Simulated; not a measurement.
A set of cells, compared by their Bader charge of F.

Cell A: a slab of Ir (fcc, Fm-3m) cut along (111), 21 atoms, hexagonal cell of 5.48 Å (26.0 Å²), symmetry P3m1 within 0.02 Å, 10.6 Å thick under 16 Å of vacuum, in-plane vectors held at the crystal's; planes from bottom to top: Ir4 × 5 | F, its two faces unlike (dipole correction applied); added, foreign or displaced atoms, above the top plane: F bound to 3 Ir at 2.34 Å; spin state with PBE: run without spin, k-point mesh 10×10×1.
```yaml
crystal:
  lattice:
    - [5.47502, 0.00000, 0.00000]
    - [2.73751, 4.74151, 0.00000]
    - [0.00000, 0.00000, 26.24176]
  atoms:
    - { symbol: Ir, position: [0.83333, 0.33333, 0.30625] }
    - { symbol: Ir, position: [0.33332, 0.33336, 0.30607] }
    - { symbol: Ir, position: [0.83336, 0.83332, 0.30607] }
    - { symbol: Ir, position: [0.33332, 0.83332, 0.30607] }
    - { symbol: Ir, position: [0.99986, 0.00028, 0.38964] }
    - { symbol: Ir, position: [0.50000, 0.00000, 0.38921] }
    - { symbol: Ir, position: [0.99986, 0.49986, 0.38964] }
    - { symbol: Ir, position: [0.50028, 0.49986, 0.38964] }
    - { symbol: Ir, position: [0.16655, 0.16673, 0.47457] }
    - { symbol: Ir, position: [0.66673, 0.16673, 0.47457] }
    - { symbol: Ir, position: [0.16667, 0.66667, 0.47439] }
    - { symbol: Ir, position: [0.66673, 0.66655, 0.47457] }
    - { symbol: Ir, position: [0.83333, 0.33333, 0.56351] }
    - { symbol: Ir, position: [0.33325, 0.33350, 0.55864] }
    - { symbol: Ir, position: [0.83350, 0.83325, 0.55864] }
    - { symbol: Ir, position: [0.33325, 0.83325, 0.55864] }
    - { symbol: Ir, position: [0.99844, 0.00313, 0.64309] }
    - { symbol: Ir, position: [0.50000, 0.00000, 0.64180] }
    - { symbol: Ir, position: [0.99844, 0.49844, 0.64309] }
    - { symbol: Ir, position: [0.50313, 0.49844, 0.64309] }
    - { symbol: F, position: [0.16667, 0.66667, 0.70813] }
```

Cell B: a slab of Ir (fcc, Fm-3m) cut along (111), 6 atoms, hexagonal cell of 2.74 Å (6.5 Å²), symmetry P3m1 within 0.02 Å, 10.5 Å thick under 16 Å of vacuum, in-plane vectors held at the crystal's; planes from bottom to top: Ir × 5 | F, its two faces unlike (dipole correction applied); added, foreign or displaced atoms, above the top plane: F bound to 3 Ir at 2.31 Å; spin state with PBE: run without spin, k-point mesh 19×19×1.
```
Ir5F
1.0
    2.73751     0.00000     0.00000
    1.36876     2.37076     0.00000
    0.00000     0.00000    26.24176
Ir F
5 1
Direct
  0.66667   0.66667   0.30518
  0.00000   0.00000   0.38860
  0.33333   0.33333   0.47348
  0.66667   0.66667   0.55971
  0.00000   0.00000   0.64004
  0.33333   0.33333   0.70418
```

Computed with an electronic-structure code (plane waves, PAW), its PAW set soft_1, cutoff 420 eV, 500 eV for r2SCAN. The structures are at rest with PBE, within the held lattices; other levels are single points on them. Neutral cells; Fermi-Dirac smearing of at most 0.10 eV in the solids, energies taken to zero width. The lattices are those relaxed with PBE, so at other levels the solids can be strained, which adds to the spread. Larger cells are relaxed from a start prepared with the learned potential CHGNet till forces fall under 0.03 eV/Å, which some starts already meet. Cells are local rest points, mostly with their start's symmetry. Spin-orbit coupling is left out. No Hubbard U is applied. No correction for cell size. A dispersion term ran beside these levels; it doesn't touch the electrons. Electrons of density maxima off the nuclei are shared among the atoms. Mean over the atoms, with the range where they differ; positive means electrons lost.

Q: Give the Bader charge of F (e) at the level r2SCAN, cell by cell.

A: 
```tsv
cell	r2SCAN
A	-0.62
B	-0.55
```

With r2SCAN the value of B exceeds that of A by 0.07 e.

Q: And at the other levels?

A: 
```json
[
 {"system": "A", "PBE": "-0.58"},
 {"system": "B", "PBE": "-0.52"}
]
```

With PBE the value of B exceeds that of A by 0.06 e.

The program is a quantum-chemistry and plane-wave code.
